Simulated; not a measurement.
System: cubic perovskite TlCdF₃. Method: PBE (PAW).

Run with plane-wave cutoff 520 eV, 8×8×8 k mesh, Fermi–Dirac smearing 0.01 eV, scalar-relativistic PAW data made under PBE.

Cell (measured lattice):

```
CELL_PARAMETERS angstrom
      4.40000     0.00000     0.00000
      0.00000     4.40000     0.00000
      0.00000     0.00000     4.40000
ATOMIC_POSITIONS crystal
  Tl 0.00000 0.00000 0.00000
  Cd 0.50000 0.50000 0.50000
  F  0.50000 0.00000 0.50000
  F  0.00000 0.50000 0.50000
  F  0.50000 0.50000 0.00000
```

### Question
Estimate the band gap, smallest direct gap on the k points sampled and Γ–Γ gap that the calculation returns.

### Answer

- band gap = 3.79 eV
- smallest direct gap on the k points sampled = 4.25 eV
- Γ–Γ gap = 6.54 eV

Note: cell and atoms aren't relaxed at this level (pressure 3.9 GPa).

Spin–orbit coupling is not included; with these elements it can move the gap by several tenths of an eV or more.

Static lattice: no zero-point or thermal effects.

The program is a first-principles code.
